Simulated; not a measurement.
# AlAs: pressure series

The reference is AlAs in the wurtzite structure (space group P6_3mc, No. 186; a = 4.0412 Å, c = 6.6434 Å; a model cell, its experimental status unchecked).

Cell and atoms are relaxed at each pressure.

Level of theory: PBE (plane waves to 420 eV, PAW, no spin-orbit coupling), earlier PAW set.

```tsv
case	band gap	c/a ratio	smallest direct gap	width of the top valence band	lattice parameter a
base	1.70 eV	1.644	1.70 eV	2.43 eV	404.1 pm
pressure −2 GPa	1.55 eV	1.643	–	?	408.5 pm
pressure −1 GPa	1.65 eV	1.643	–	?	406.2 pm
pressure 1.8 GPa	1.72 eV	1.644	1.78 eV	2.50 eV	?
pressure 4.2 GPa	1.74 eV	1.645	1.88 eV	2.59 eV	396.6 pm
pressure 9 GPa	1.70 eV	1.646	2.06 eV	2.74 eV	389.8 pm
pressure 18 GPa	?	1.650	2.33 eV	3.03 eV	379.8 pm
pressure 30 GPa	1.47 eV	1.656	2.63 eV	3.32 eV	369.7 pm
pressure 45 GPa	1.13 eV	1.669	2.66 eV	3.64 eV	359.6 pm
pressure 60 GPa	0.75 eV	1.692	2.66 eV	3.98 eV	350.7 pm
```

Question: Fill in the withheld entries from the trend.

Answer: 
- pressure −2 GPa, width of the top valence band: 2.34 eV
- pressure −1 GPa, width of the top valence band: 2.38 eV
- pressure 1.8 GPa, lattice parameter a: 400.7 pm
- pressure 18 GPa, band gap: 1.63 eV

Load acts through the strain it causes; cell and atoms are relaxed under it. Whether these cells are dynamically stable was not tested. No other phases were tried under pressure. This is not the structure that AlAs has at room temperature and ambient pressure.

The program is a first-principles code.
